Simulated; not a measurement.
```
CELL_PARAMETERS angstrom
      0.00000     5.63604     5.63604
      5.63604     0.00000     5.63604
      5.66042     5.66042    -0.02438
ATOMIC_POSITIONS crystal
  Zn 0.99930 0.99930 0.00211
  Hg 0.00062 0.00062 0.49311
  Zn 0.99806 0.50016 0.00163
  Hg 0.00062 0.50565 0.49311
  Zn 0.50016 0.99806 0.00163
  Hg 0.50565 0.00062 0.49311
  Zn 0.50016 0.50016 0.00163
  Zn 0.50009 0.50009 0.49973
  S  0.13154 0.13154 0.10477
  S  0.11714 0.11714 0.64858
  S  0.13154 0.63215 0.10477
  S  0.13870 0.61014 0.64102
  S  0.63215 0.13154 0.10477
  S  0.61014 0.13870 0.64102
  S  0.62400 0.62400 0.12800
  S  0.61014 0.61014 0.64102
```

The mixing enthalpy is taken against the end members in the zinc blende type (which need not be the stable form of HgS), relaxed in the same cell and mesh.

Levels used, each named beside its values: PBE (plane waves to 420 eV, PAW); HSE06 (plane waves to 420 eV, PAW). Geometries and values that name no level are of the first. Scalar-relativistic, without spin–orbit coupling; with elements this heavy it can move edges by tenths of an eV. Its k-point mesh 4×4×4, Fermi–Dirac width 0.01 eV. HSE06 ran on meshes of its own (3×3×3); its edges and gaps are taken over the mesh and over extra points off it, mostly where PBE has its edges.

Give the composition and order of this alloy cell, and its volume, bond lengths, mixing enthalpy and gap.

A 16-atom cell of (Zn,Hg)S started in the zinc blende structure, site fractions Zn 0.625, Hg 0.375, short-range order -0.07 among the nearest mixed sites of the first mixed sublattice (0 is random, a negative value favours unlike neighbours), space group R3m at the end, an ordered arrangement that its symmetry holds.
The volume per atom comes out as 22.52 Å³. The S–Zn bonds (within 1.22 times the sum of covalent radii) comes out as 2.392 Å on average, from 2.316 to 2.436 (20) and the Hg–S bonds (within 1.22 times the sum of covalent radii) is 2.545 Å on average, from 2.537 to 2.550 (12). The mixing enthalpy per site of the mixed sublattice is 67 meV. The departure of the mean lattice parameter from Vegard's line comes out as under 0.15 %, inside the noise of the relaxations and the PBE gap over the mesh and listed points off it comes out as 0.70 eV. The HSE06 gap (3×3×3 mesh) is 1.71 eV.
